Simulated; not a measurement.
System: Co2Si (Pnma, No. 62). Method: PBE0 (PAW).

Run with plane-wave cutoff 500 eV, 8×6×4 k mesh (along the axes of the cell as run), Fermi–Dirac smearing 0.05 eV, spin-polarised with parallel moments, scalar-relativistic PAW data made under PBE.

Cell (relaxed with r²SCAN):

```cif
data_Co8Si4
_chemical_formula_sum 'Co8 Si4'
_space_group_name_H-M_alt 'P 1'
_space_group_IT_number 1
_cell_length_a 3.70422
_cell_length_b 4.85234
_cell_length_c 6.96720
_cell_angle_alpha 90.000
_cell_angle_beta 90.000
_cell_angle_gamma 90.000
loop_
_space_group_symop_operation_xyz
  'x, y, z'
loop_
_atom_site_label
_atom_site_type_symbol
_atom_site_fract_x
_atom_site_fract_y
_atom_site_fract_z
_atom_site_occupancy
Co1 Co 0.25000 0.53538 0.77899 1
Co2 Co 0.25000 0.03538 0.72101 1
Co3 Co 0.75000 0.46462 0.22101 1
Co4 Co 0.75000 0.96462 0.27899 1
Co5 Co 0.25000 0.17264 0.06333 1
Co6 Co 0.25000 0.67264 0.43667 1
Co7 Co 0.75000 0.82736 0.93667 1
Co8 Co 0.75000 0.32736 0.56333 1
Si1 Si 0.25000 0.70103 0.10395 1
Si2 Si 0.25000 0.20103 0.39605 1
Si3 Si 0.75000 0.29897 0.89605 1
Si4 Si 0.75000 0.79897 0.60395 1
```

Question: Estimate the magnetic moment (largest site, within a sphere) that the calculation returns.

Answer: 
- magnetic moment (largest site, within a sphere) = 1.41 μB

The run finds no gap.

Note: the magnetic order was assumed, not searched for or taken from measurement; hybrids on metals are sensitive to the k mesh and can open a false gap; cell and atoms aren't relaxed at this level (largest force 0.25 eV/Å, pressure 1.8 GPa).

Moments are spin moments.

The computed numbers hold no vibrational or temperature effects.
